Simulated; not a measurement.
# Response to strain in TiO2

Start from TiO2 in the anatase structure (space group I4_1/amd, No. 141).

```
CELL_PARAMETERS angstrom
     -1.86967     1.86967     4.72754
      1.86967    -1.86967     4.72754
      1.86967     1.86967    -4.72754
ATOMIC_POSITIONS crystal
  Ti 0.75000 0.25000 0.50000
  Ti 0.00000 0.00000 0.00000
  O  0.54202 0.04202 0.50000
  O  0.79202 0.79202 0.00000
  O  0.20798 0.20798 0.00000
  O  0.95798 0.45798 0.50000
```

Cartesian axes are those of the cell as printed.

Strains are applied to the cell and any free atomic positions relax.

Method: LDA/PAW, spin-orbit coupling left out.

Candidates:
(a) uniaxial strain ε_zz = −3.00 %
(b) uniaxial strain ε_zz = −1.80 %
(c) uniaxial strain ε_zz = −2.40 %
(d) uniaxial strain ε_zz = −0.60 %
(e) uniaxial strain ε_zz = −1.20 %

Notes on the quantities. energy relative to the base: free energy F.

**Question.** Order them by energy relative to the base, lowest first.

**Answer.** (d) uniaxial strain ε_zz = −0.60 % (+0.2 meV/atom), (e) uniaxial strain ε_zz = −1.20 % (+1.0 meV/atom), (b) uniaxial strain ε_zz = −1.80 % (+2.3 meV/atom), (c) uniaxial strain ε_zz = −2.40 % (+4.0 meV/atom), (a) uniaxial strain ε_zz = −3.00 % (+6.4 meV/atom)

Stability against distortions was not tested. The final runs are not spin-polarised.
